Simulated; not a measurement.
A periodic model of liquid or glassy (it is in mid-quench) silicon (Si₆₄): The frame is taken from the quench, at a set temperature of 1377 K (mean kinetic temperature of the ramp that ends there 1550 K), run with the CHGNet potential and a short-range wall. The volume is set by the preparation, not predicted. It is a model cell: composition and starting density were chosen by hand, and all elements were melted together. Levels lie close to the Fermi energy in this frame, and no moments were tried. The stretch lasted under a few ps.

```yaml
crystal:
  lattice:
    - [11.05527, 0.00000, 0.00000]
    - [0.00000, 11.05527, 0.00000]
    - [0.00000, 0.00000, 11.05527]
  atoms:
    - { symbol: Si, position: [0.99943, 0.50993, 0.56194] }
    - { symbol: Si, position: [0.90297, 0.94145, 0.14403] }
    - { symbol: Si, position: [0.29484, 0.52456, 0.79671] }
    - { symbol: Si, position: [0.53120, 0.71527, 0.80833] }
    - { symbol: Si, position: [0.62330, 0.03516, 0.05055] }
    - { symbol: Si, position: [0.62152, 0.46577, 0.39219] }
    - { symbol: Si, position: [0.87197, 0.14597, 0.93498] }
    - { symbol: Si, position: [0.04033, 0.80486, 0.21212] }
    - { symbol: Si, position: [0.03930, 0.32502, 0.81405] }
    - { symbol: Si, position: [0.00895, 0.75511, 0.43435] }
    - { symbol: Si, position: [0.27190, 0.16844, 0.94589] }
    - { symbol: Si, position: [0.17884, 0.11200, 0.27896] }
    - { symbol: Si, position: [0.58961, 0.78425, 0.40512] }
    - { symbol: Si, position: [0.81156, 0.58587, 0.42613] }
    - { symbol: Si, position: [0.02967, 0.84592, 0.80104] }
    - { symbol: Si, position: [0.25164, 0.19992, 0.49391] }
    - { symbol: Si, position: [0.30601, 0.61175, 0.10238] }
    - { symbol: Si, position: [0.29928, 0.34658, 0.16330] }
    - { symbol: Si, position: [0.57648, 0.52813, 0.88760] }
    - { symbol: Si, position: [0.69715, 0.48252, 0.11180] }
    - { symbol: Si, position: [0.74932, 0.96790, 0.89163] }
    - { symbol: Si, position: [0.68993, 0.84643, 0.09513] }
    - { symbol: Si, position: [0.41238, 0.19825, 0.68352] }
    - { symbol: Si, position: [0.41997, 0.45288, 0.02019] }
    - { symbol: Si, position: [0.93780, 0.35847, 0.00411] }
    - { symbol: Si, position: [0.58105, 0.67820, 0.06945] }
    - { symbol: Si, position: [0.09241, 0.96963, 0.66680] }
    - { symbol: Si, position: [0.77532, 0.72401, 0.84907] }
    - { symbol: Si, position: [0.48898, 0.47576, 0.22055] }
    - { symbol: Si, position: [0.20292, 0.86815, 0.10058] }
    - { symbol: Si, position: [0.59963, 0.10610, 0.54168] }
    - { symbol: Si, position: [0.44722, 0.14208, 0.41421] }
    - { symbol: Si, position: [0.17511, 0.64339, 0.50598] }
    - { symbol: Si, position: [0.06653, 0.96538, 0.97842] }
    - { symbol: Si, position: [0.06966, 0.12884, 0.46453] }
    - { symbol: Si, position: [0.95956, 0.30088, 0.61664] }
    - { symbol: Si, position: [0.05996, 0.13912, 0.08678] }
    - { symbol: Si, position: [0.61378, 0.39186, 0.60018] }
    - { symbol: Si, position: [0.85599, 0.90366, 0.69119] }
    - { symbol: Si, position: [0.19189, 0.85237, 0.34069] }
    - { symbol: Si, position: [0.46822, 0.99402, 0.62484] }
    - { symbol: Si, position: [0.22507, 0.52071, 0.33585] }
    - { symbol: Si, position: [0.35588, 0.99422, 0.25401] }
    - { symbol: Si, position: [0.74118, 0.24579, 0.65622] }
    - { symbol: Si, position: [0.63405, 0.28848, 0.16924] }
    - { symbol: Si, position: [0.89509, 0.61403, 0.69559] }
    - { symbol: Si, position: [0.71559, 0.68860, 0.60256] }
    - { symbol: Si, position: [0.26539, 0.06345, 0.74863] }
    - { symbol: Si, position: [0.36481, 0.37441, 0.36652] }
    - { symbol: Si, position: [0.41547, 0.05656, 0.03154] }
    - { symbol: Si, position: [0.49086, 0.86495, 0.97995] }
    - { symbol: Si, position: [0.27999, 0.87248, 0.62321] }
    - { symbol: Si, position: [0.86324, 0.43109, 0.26577] }
    - { symbol: Si, position: [0.05112, 0.10683, 0.81473] }
    - { symbol: Si, position: [0.31674, 0.76040, 0.80299] }
    - { symbol: Si, position: [0.60840, 0.11211, 0.82998] }
    - { symbol: Si, position: [0.39813, 0.71866, 0.29211] }
    - { symbol: Si, position: [0.47487, 0.51824, 0.71113] }
    - { symbol: Si, position: [0.41246, 0.88383, 0.43506] }
    - { symbol: Si, position: [0.73534, 0.28519, 0.86340] }
    - { symbol: Si, position: [0.12578, 0.67992, 0.89062] }
    - { symbol: Si, position: [0.88594, 0.05266, 0.32381] }
    - { symbol: Si, position: [0.94108, 0.94395, 0.49222] }
    - { symbol: Si, position: [0.06177, 0.36461, 0.16099] }
```

Computed with PBE, scalar-relativistic without spin-orbit coupling (plane waves to 420 eV, PAW). Sampling: one k-point at (1/4, 1/4, 1/4); Fermi-Dirac width 0.1 eV; no spin polarisation. One k-point is coarse where levels lie close to the Fermi energy, as here: forces can move by some tenths of an eV/Å on a denser mesh.

**Question.** What static pressure (without the ions' kinetic part) does the frame have on this sampling and cutoff?

**Answer.** -0.06 GPa

**Question.** Give the DFT forces beside those of the CHGNet potential, and the mean absolute difference of the components.

**Answer.** 
| atom | Fx | Fy | Fz | Fx CHGNet | Fy CHGNet | Fz CHGNet |
|---|---|---|---|---|---|---|
| Si1 | 0.49 | -0.76 | -1.57 | -0.03 | -0.52 | -1.54 |
| Si2 | -0.58 | 0.00 | -0.68 | -0.64 | 0.21 | -0.64 |
| Si3 | -2.12 | 0.18 | 1.28 | -1.65 | 0.18 | 1.12 |
| Si4 | 0.58 | 1.18 | -0.26 | 0.49 | 1.04 | -0.37 |
| Si5 | -0.17 | 2.04 | 1.07 | -0.37 | 1.62 | 0.41 |
| Si6 | 0.62 | -0.02 | -0.08 | 0.84 | -0.17 | 0.38 |
| Si7 | 0.58 | -0.38 | 0.49 | 0.68 | -0.14 | 0.60 |
| Si8 | -1.32 | -1.38 | -0.13 | -0.83 | -1.51 | 0.39 |
| Si9 | 0.46 | -0.12 | 0.02 | 0.30 | -0.41 | 0.09 |
| Si10 | -0.64 | -0.68 | -0.96 | -0.33 | -0.39 | -0.92 |
| Si11 | -1.42 | 0.86 | -0.42 | -1.71 | 0.67 | -0.37 |
| Si12 | -0.17 | 0.19 | -0.50 | -0.38 | 0.01 | -0.24 |
| Si13 | 0.63 | -0.94 | -0.05 | 0.85 | -0.81 | -0.09 |
| Si14 | 1.18 | -0.28 | -0.14 | 0.77 | -0.16 | 0.35 |
| Si15 | -0.93 | -2.24 | 1.45 | -1.07 | -1.97 | 1.94 |
| Si16 | 2.19 | 0.98 | 0.54 | 2.70 | 1.24 | 0.48 |
| Si17 | -0.57 | 1.37 | 0.77 | -0.43 | 0.51 | 0.70 |
| Si18 | -1.16 | -0.72 | -0.34 | -0.93 | -0.56 | -0.03 |
| Si19 | 1.60 | -1.21 | 1.84 | 1.19 | -0.57 | 1.70 |
| Si20 | 1.16 | 0.33 | -0.28 | 0.51 | 0.38 | 0.19 |
| Si21 | 0.86 | -0.99 | -0.85 | 0.92 | -1.16 | -0.56 |
| Si22 | 1.79 | 0.50 | 0.38 | 1.89 | 0.86 | 0.40 |
| Si23 | 0.63 | 0.86 | -0.49 | 0.24 | 0.34 | -0.58 |
| Si24 | -0.58 | -0.11 | -1.26 | -0.15 | 0.05 | -1.32 |
| Si25 | -1.33 | -0.04 | -1.49 | -1.01 | -0.20 | -1.59 |
| Si26 | -0.94 | -1.01 | 0.00 | -0.89 | -1.72 | -0.18 |
| Si27 | 0.33 | 0.92 | -3.41 | 0.45 | 1.15 | -3.45 |
| Si28 | -0.57 | 0.03 | 0.01 | -0.51 | 0.49 | 0.02 |
| Si29 | 1.11 | 0.31 | 0.71 | 0.67 | 0.17 | 0.11 |
| Si30 | 1.82 | -1.33 | 0.09 | 1.65 | -0.49 | 0.14 |
| Si31 | 3.12 | 1.40 | -0.33 | 3.69 | 1.85 | -0.04 |
| Si32 | -1.43 | 0.05 | -1.12 | -1.52 | 0.19 | -1.49 |
| Si33 | -0.05 | -0.45 | 0.44 | -0.39 | -0.40 | 0.28 |
| Si34 | -0.68 | -0.62 | -0.31 | -0.66 | -0.97 | -0.51 |
| Si35 | -2.27 | -0.06 | 0.11 | -2.70 | -0.29 | 0.51 |
| Si36 | -0.20 | -0.47 | -0.59 | -0.07 | -0.34 | -0.58 |
| Si37 | 0.24 | 1.69 | 1.07 | 0.44 | 1.71 | 0.92 |
| Si38 | -1.28 | 1.28 | -0.69 | -1.63 | 1.38 | -0.83 |
| Si39 | -1.06 | -0.44 | 0.07 | -1.10 | -0.57 | 0.23 |
| Si40 | 1.69 | 0.58 | 0.76 | 1.19 | 0.29 | 0.51 |
| Si41 | -1.30 | -1.77 | 1.76 | -1.55 | -1.89 | 1.62 |
| Si42 | -0.40 | 1.14 | -0.87 | -0.35 | 1.16 | -0.91 |
| Si43 | 0.40 | 0.53 | -0.69 | 0.12 | 0.49 | -0.65 |
| Si44 | 1.15 | -0.72 | -0.30 | 1.34 | -0.87 | -0.48 |
| Si45 | -0.14 | -0.07 | 0.46 | -0.07 | -0.04 | 0.25 |
| Si46 | -0.59 | 1.27 | 1.58 | -0.48 | 0.79 | 0.96 |
| Si47 | -0.56 | 0.54 | -0.15 | -0.23 | 0.43 | -0.06 |
| Si48 | 0.93 | 0.03 | 0.67 | 0.29 | 0.21 | 0.68 |
| Si49 | 0.33 | -1.51 | 0.69 | 0.53 | -1.17 | 0.93 |
| Si50 | 0.56 | -0.76 | 1.17 | 0.19 | -0.72 | 1.66 |
| Si51 | -0.71 | -1.22 | -0.61 | -0.41 | -0.95 | -0.62 |
| Si52 | 0.17 | -0.71 | -0.21 | 0.21 | -0.31 | -0.41 |
| Si53 | -0.71 | 0.25 | -0.28 | -0.56 | -0.07 | -0.47 |
| Si54 | -0.38 | 1.25 | 0.37 | 0.05 | 1.28 | 0.62 |
| Si55 | -0.43 | -0.44 | 0.60 | -0.27 | -0.71 | 0.42 |
| Si56 | -1.32 | 0.37 | -0.27 | -1.07 | 0.39 | -0.35 |
| Si57 | -0.19 | -0.95 | -0.91 | -0.48 | -0.83 | -0.42 |
| Si58 | 1.50 | -0.29 | -2.08 | 1.52 | -0.08 | -1.99 |
| Si59 | -0.60 | 1.09 | 0.75 | -0.70 | 0.86 | 0.85 |
| Si60 | -0.85 | 1.14 | 0.41 | -0.60 | 0.65 | 0.18 |
| Si61 | 0.79 | -0.50 | 0.23 | 0.68 | -0.20 | 0.03 |
| Si62 | -0.41 | 1.30 | 0.11 | -0.03 | 0.72 | -0.12 |
| Si63 | 0.21 | -0.39 | 0.86 | 0.27 | 0.04 | 0.65 |
| Si64 | 0.96 | -0.10 | 1.56 | 1.11 | -0.16 | 1.50 |
(forces in eV/Å)
Mean absolute difference 0.231 eV/Å against an r.m.s. DFT component of 0.97 eV/Å.
